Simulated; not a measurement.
Base system: ZnSe in the zinc blende structure (space group F-43m, No. 216; a = 5.666 Å). Axes: x, y, z lie along the cube axes.

Computed with Kohn–Sham DFT with the r2SCAN functional, run with PAW and 500 eV plane waves, no spin-orbit coupling.

Base values:

Valley order: Γ 1.87 eV; L along ⟨111⟩ 3.05 eV; X along ⟨100⟩ 3.34 eV
Pressure: -0.01 GPa

One thing is altered: biaxial strain −3.00 %, plane normal [001], relaxed out of plane (Cartesian); in-plane vectors clamped, the third vector and the atoms free.

Predict the new valley order and pressure.

The valley order (the lowest conduction-band minima on the path, energy above the VBM, named in the base's zone) goes from Γ 1.87 eV; L along ⟨111⟩ 3.05 eV; X along ⟨100⟩ 3.34 eV to Γ 1.88 eV; L along ⟨111⟩ (all four still equal) 2.95 eV; X along [100] and [010] (equal by symmetry) 3.09 eV; the pressure (mean of the normal stresses, compression positive) rises by 1.804 GPa to 1.80 GPa.

The levels and masses belong to the bands next to the band gap. No phonon test of stability was made.
